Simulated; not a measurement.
Start of a relaxation of a one-dimensional LiBr body, 8 atoms a period:

```yaml
crystal:
  lattice:
    - [14.00000, 0.00000, 0.00000]
    - [0.00000, 14.00000, 0.00000]
    - [0.00000, 0.00000, 5.22240]
  atoms:
    - { symbol: Li, position: [0.40674, 0.40674, 0.00000] }
    - { symbol: Br, position: [0.40674, 0.40674, 0.50000] }
    - { symbol: Br, position: [0.40674, 0.59326, 0.00000] }
    - { symbol: Li, position: [0.40674, 0.59326, 0.50000] }
    - { symbol: Br, position: [0.59326, 0.40674, 0.00000] }
    - { symbol: Li, position: [0.59326, 0.40674, 0.50000] }
    - { symbol: Li, position: [0.59326, 0.59326, 0.00000] }
    - { symbol: Br, position: [0.59326, 0.59326, 0.50000] }
```

Computed with PBE (plane waves to 420 eV, PAW). Mesh 1×1×58. No spin polarisation. It repeats along c; a and b span vacuum. A hypothetical model. Values not marked SOC lack spin–orbit coupling. Fermi–Dirac width 0.02 eV. Atoms and the period are free.

Question: What does it relax into, and how much energy is released?

Answer: The free energy falls by 0.600 eV a period.

```yaml
crystal:
  lattice:
    - [14.00000, 0.00000, 0.00000]
    - [0.00000, 14.00000, 0.00000]
    - [0.00000, 0.00000, 4.96299]
  atoms:
    - { symbol: Li, position: [0.42162, 0.42162, 0.00000] }
    - { symbol: Br, position: [0.39453, 0.39453, 0.50000] }
    - { symbol: Br, position: [0.39453, 0.60547, 0.00000] }
    - { symbol: Li, position: [0.42162, 0.57838, 0.50000] }
    - { symbol: Br, position: [0.60547, 0.39453, 0.00000] }
    - { symbol: Li, position: [0.57838, 0.42162, 0.50000] }
    - { symbol: Li, position: [0.57838, 0.57838, 0.00000] }
    - { symbol: Br, position: [0.60547, 0.60547, 0.50000] }
```
